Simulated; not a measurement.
SmSi2 (I4₁/amd, No. 141; structure not from a measured cell)

Level of theory: PBEsol (PAW).

Numerical settings: plane-wave cutoff 500 eV, 14×14×14 k mesh, Fermi–Dirac smearing 0.05 eV, spin-polarised start, scalar-relativistic PAW data made under PBE.

Cell (relaxed at this level):

```
CELL_PARAMETERS angstrom
     -2.05724     2.05724     6.87449
      2.05724    -2.05724     6.87449
      2.05724     2.05724    -6.87449
ATOMIC_POSITIONS crystal
  Sm 0.50000 0.50000 0.00000
  Sm 0.25000 0.75000 0.50000
  Si 0.83379 0.33379 0.50000
  Si 0.08379 0.08379 0.00000
  Si 0.91621 0.91621 0.00000
  Si 0.66621 0.16621 0.50000
```

```
Quantity                                          Result
-----------------------------------------------  -------
magnetic moment (largest site, within a sphere)  5.54 μB
band gap                                            none
```

Note: the magnetic order (ferromagnetic, both Sm moments parallel) was assumed, not searched for or taken from measurement; the relaxation could not lower the start's symmetry, so the cell can be a saddle point above a distorted one; the 4f shell is treated without U or exact exchange, so its levels and filling can be wrong.

Moments are spin moments.

Spin–orbit coupling is not included.

Static lattice: no zero-point or thermal effects.

Cost on a shared machine: very roughly 23 core-minutes.
